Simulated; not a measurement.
The reference is BAs in the zinc blende structure (space group F-43m, No. 216; a = 4.809 Å). Axes: x, y, z lie along the cube axes.

The values are results of PBE (PAW; 420 eV plane waves; scalar-relativistic without spin-orbit coupling), not measurements.

Base values:

| Property | Result |
|---|---|
| Band gap | 1.21 eV |
| Valence-band top at Γ | 0.00, 0.00, 0.00 eV |

The change: the cell is compressed by 0.50 % along z with no lateral relaxation, atoms relaxed at fixed cell.

**Question.** What happens to the stress?

**Answer.** The stress (xx, yy, zz, yz, xz, xy; compression positive) comes out as (0.33, 0.33, 1.35, 0.00, 0.00, 0.00) GPa.

**Question.** Predict the new band gap.

**Answer.** The band gap shrinks by 0.08 eV (1.21 eV → 1.13 eV).

**Question.** How does this affect the valence-band top at Γ?

**Answer.** The valence-band top at Γ (three highest levels, from the VBM) changes from 0.00, 0.00, 0.00 eV to 0.00, -0.05, -0.05 eV.

**Question.** What happens to the hole mass?

**Answer.** The hole mass comes out as 0.21 mₑ along z, 0.23 mₑ across (at Γ).

The cells carry an imposed strain or load. Masses are band curvatures over ±0.01 Å⁻¹ around the edge. Stability against distortions was not tested.
